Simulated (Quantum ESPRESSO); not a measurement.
A self-consistent single point of the (001) slab of Y (cut from a parent of space group no. 194; 4 atoms in the cell) with Quantum ESPRESSO.

Computed with PBE, PseudoDojo standard norm-conserving (PBE) pseudopotentials (plane waves; Quantum ESPRESSO).

The change in words: lattice scaled in the plane by 0.98. Reference geometry:
```
CELL_PARAMETERS angstrom
      3.63752     0.00000     0.00000
     -1.81876     3.15018     0.00000
      0.00000     0.00000    24.73850
ATOMIC_POSITIONS crystal
  Y  0.00000 0.00000 0.67662
  Y  0.00000 0.00000 0.44113
  Y  0.33333 0.66667 0.32338
  Y  0.66667 0.33333 0.55887
```

Reference input (self-consistent single point, DFT, PBE, plane waves, PseudoDojo standard norm-conserving (PBE) pseudopotentials): ecutwfc = 75 Ry; occupations = smearing; smearing = gaussian; degauss = 0.0147 Ry; mixing_mode = local-TF; potentials = {Y: Y.upf}; K_POINTS = automatic 10 10 1 0 0 0; conv_thr = 1e-09 Ry; mixing_beta = 0.2. This run's input differs from it in these lines:

```diff
@@ -10,3 +10,3 @@
     ibrav = 0
-    celldm(1) = 6.8739107633
+    celldm(1) = 6.7364324765
     nat = 4
@@ -35,3 +35,3 @@
   -0.5000000000     0.8660254038     0.0000000000
-   0.0000000000     0.0000000000     6.8009305538
+   0.0000000000     0.0000000000     6.9397251286
```

Output (repeated stretches shortened):

```
     Self-consistent Calculation

     iteration #  1     ecut=    75.00 Ry     beta= 0.20

     total energy              =    -326.35765389 Ry
     estimated scf accuracy    <       1.79230595 Ry

     iteration #  2     ecut=    75.00 Ry     beta= 0.20

     total energy              =    -326.18979307 Ry
     estimated scf accuracy    <       1.40605507 Ry

     iteration #  3     ecut=    75.00 Ry     beta= 0.20

     total energy              =    -326.27410894 Ry
     estimated scf accuracy    <       0.21525276 Ry

   [... 26 blocks of this kind left out ...]

     iteration # 30     ecut=    75.00 Ry     beta= 0.20

     negative rho (up, down):  7.034E-07 0.000E+00

     total energy              =    -326.28653425 Ry
     estimated scf accuracy    <          3.1E-09 Ry

     iteration # 31     ecut=    75.00 Ry     beta= 0.20
     End of self-consistent calculation

     the Fermi energy is     2.9918 ev

!    total energy              =    -326.28653426 Ry
     estimated scf accuracy    <          7.7E-10 Ry
     smearing contrib. (-TS)   =      -0.01278910 Ry
     internal energy E=F+TS    =    -326.27374515 Ry

     convergence has been achieved in  31 iterations

     Forces acting on atoms (cartesian axes, Ry/au):

     atom    1 type  1   force =     0.00000000    0.00000000   -0.00714342
     atom    2 type  1   force =     0.00000000   -0.00000000   -0.00781857
     atom    3 type  1   force =     0.00000000   -0.00000000    0.00604584
     atom    4 type  1   force =     0.00000000   -0.00000000    0.00891615

     Total force =     0.015107     Total SCF correction =     0.000109

          total   stress  (Ry/bohr**3)                   (kbar)     P=       -2.09
  -0.00000418   0.00000000   0.00000000           -0.61        0.00        0.00
   0.00000000  -0.00000418   0.00000000            0.00       -0.61        0.00
   0.00000000   0.00000000  -0.00003437            0.00        0.00       -5.06

   JOB DONE.
```

The run converged in 31 iterations. Against the reference run the free energy drops by 9.1 meV/atom and the largest force goes from 0.256 to 0.229 eV/Å.

The starting cell was generated: these elements placed on a structure prototype, without a prior relaxation; it need not be a known phase or ordering of this composition. The slab is cut from that crystal, and its faces are unrelaxed. Its lattice was rescaled in the plane by a random factor within 2.5 % of one. For this run, on top of that: lattice scaled in the plane by 0.98. The two faces of this cut differ, and no dipole correction was used.

Cost on one core of a shared machine: roughly 4 min.
